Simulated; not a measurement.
Base system: BAs in the zinc blende structure (space group F-43m, No. 216; a = 4.7679 Å).

Calculations: PBEsol (PAW, no spin-orbit coupling).

For the base:

The hole mass (degenerate bands, along [100]) comes out as 0.22, 0.23, 0.23 mₑ (at Γ) and the shortest interatomic distance comes out as 2.065 Å. The band gap is 1.08 eV.

Now apply this change: cell and atoms relaxed at a pressure of 9 GPa.

What does the calculation give for the hole mass, shortest interatomic distance and band gap after the change?

The hole mass (degenerate bands, along [100]) becomes 0.22, 0.22, 0.25 mₑ (at Γ) (base: 0.22, 0.23, 0.23 mₑ (at Γ)); the shortest interatomic distance decreases by 0.039 Å to 2.026 Å; the band gap decreases by 0.057 eV (1.08 eV → 1.03 eV).

Load acts through the strain it causes; cell and atoms are relaxed under it. Masses are band curvatures over ±0.01 Å⁻¹ around the edge. Whether these cells are dynamically stable was not tested. Competing high-pressure phases were not computed.
